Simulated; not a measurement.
Adsorption energy and surface dipole of H on monolayer 1H MoS2, one in a 3x3 cell, started at the site 'bridge S-S (span 3.2 Å)', worked from the runs' numbers; total energies count from the potentials' own zero.

Level of theory: RPBE, at the PBE geometry (plane waves to 420 eV, PAW).

Slab: 28 atoms; k 2x2x1, smearing 0.01 eV, dipole-corrected; single point; no symmetry held, on the structure that PBE left; spin-polarised, no spin-orbit, no U, no dispersion correction. The starting moment vanished. The program's check for a lower electronic state was not made. At the end it is bonded to 2 S. In PBE it is, or lies within 0.03 eV of, the lowest of the starts that converged; the order may differ at this level.

| quantity | value |
|---|---|
| slab with the adsorbate | -61004.436 eV |
| clean slab, same cell and mesh | -60990.444 eV |
| reference, ½ H2(g) | -16.036 eV |
| area of the cell | 79.05 Å² |
| change of the step from the bottom to the top vacuum level | -0.170 eV |

Question: What is the adsorption energy against this reference?

Answer: E(slab + adsorbate) − E(slab) − E(reference) = 2.04 eV, so in this state the adsorbate is less stable than in the reference, at a coverage of 1.27 a nm².

Question: What dipole does adsorption add to the slab along the outward normal (Helmholtz relation, ε₀ = 0.005526 e/(V·Å))?

Answer: p = −ε₀·A·ΔV = 0.074 e·Å = 0.36 D; its positive end points to the vacuum, which lowers the vacuum level.
